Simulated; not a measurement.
Consider Rb in the bcc (W type) structure (space group Im-3m, No. 229; a = 5.749 Å).

The values are results of r2SCAN (PAW, scalar-relativistic without spin-orbit coupling), earlier PAW set, not measurements.

One change was made to it. Results:

```
quantity                base    after
-------------------  -------  -------
lattice parameter a  5.749 Å  4.815 Å
band gap                zero     zero
```

Problem. What was done to the base?
A) Rb → La
B) Rb → Y
C) Rb → Sr
D) Rb → Cs

Solution. C, Rb → Sr. For comparison, the lattice parameter a in the other runs: Rb → Cs gives 6.276 Å; Rb → La gives 4.245 Å; Rb → Y gives 4.067 Å.

Stability against distortions was not tested. At ambient pressure, Y and La are known in the bcc form only at high temperature. The final runs are not spin-polarised. Y has a high density of states at the Fermi level and may be magnetic at this level. This is not the structure that Sr has at room temperature and ambient pressure. This is not the structure that La has at room temperature and ambient pressure.
